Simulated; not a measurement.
1T (CdI2-type) GeI₂ (model structure): formation enthalpy by level of theory

No measured value is used here.

```tsv
level (code)	value (eV/atom)
LDA	-0.321
PBE	-0.349
PBEsol	[?]
PBE-D3(BJ)	-0.345
PBE-D4	-0.347
```

Problem. Complete the blanks.

Solution. 
- PBEsol, value (eV/atom): -0.335

Density-functional levels without +SOC have no spin–orbit coupling, which shifts binding energies of heavy elements. Each level is taken at its own relaxed cell. The program's density-functional and Hartree–Fock values are scalar-relativistic unless marked +SOC, with PAW data made under PBE.

A model structure was made by putting elements into a prototype or built by hand; it is no filed structure, need not be a known phase, and can be a saddle point held by its symmetry.
